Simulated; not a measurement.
Band edges of wurtzite BN (P6_3mc) under biaxial stress in the basal plane

Cell and atoms are relaxed with PBEsol to each stress (compression positive); bands and masses by r2SCAN, rigid bands (plane waves, PAW, scalar-relativistic). Strains are changes of length against the unloaded cell.

```
CELL_PARAMETERS angstrom
      2.54101     0.00000     0.00000
     -1.27050     2.20058     0.00000
      0.00000     0.00000     4.20329
ATOMIC_POSITIONS crystal
  B  0.33333 0.66667 0.00027
  B  0.66667 0.33333 0.50027
  N  0.33333 0.66667 0.37473
  N  0.66667 0.33333 0.87473
```

```tsv
stress (GPa)	strain c (%)	strain basal x (%)	gap (eV)	mₑ* c	mₑ* basal x	mₕ* c	mₕ* basal x
-18.00	-0.21	1.81	5.877	0.30	0.52	1.21	0.87
-9.00	-0.10	0.87	5.809	0.30	0.51	1.23	0.84
0	0	0	5.737	0.30	0.50	1.25	0.81
9.00	0.10	-0.80	5.662	0.30	0.49	1.27	0.79
18.00	0.18	-1.55	5.581	0.30	0.49	1.29	0.78
```

c is the normal of the loaded plane; basal y strains as basal x. Masses are conductivity masses at 300 K in electron masses.

Q: From the two loads next to zero, find the biaxial modulus and the ratio of out-of-plane to in-plane strain.

A: Between -9.00 and 9.00 GPa the strain along basal x changes by -1.67 % and that along c by 0.20 %. The modulus is 18.00/0.0167 = 1080 GPa and the ratio of the strains 0.12 (PBEsol, atoms relaxed).

Q: Is the response still linear at the largest tension?

A: The modulus predicts 1.67 % at -18.00 GPa; the table has 1.81 %, so the crystal is softer there.

Q: How fast does the gap move on either side of zero load?

A: Under tension, (5.809 − 5.737) eV over -9.00 GPa = -8 meV/GPa, or about 8.3 eV per unit strain; under compression, (5.662 − 5.737) eV over 9.00 GPa = -8 meV/GPa, or about 9.4 eV per unit strain. The two slopes part by 0 meV/GPa; gaps are resolved to about 0.01 eV, which allows 2 meV/GPa, so these rows don't tell them apart.

Masses are those of dilute carriers in rigid bands with one relaxation time, without polarons. Third decimals of gaps are kept for the arithmetic. Spin-orbit coupling is left out. Every relaxation keeps the wurtzite phase (space group P6_3mc under this load), so a transition, a distortion that breaks the symmetry or fracture can't show. Wurtzite isn't the common bulk form of this compound.
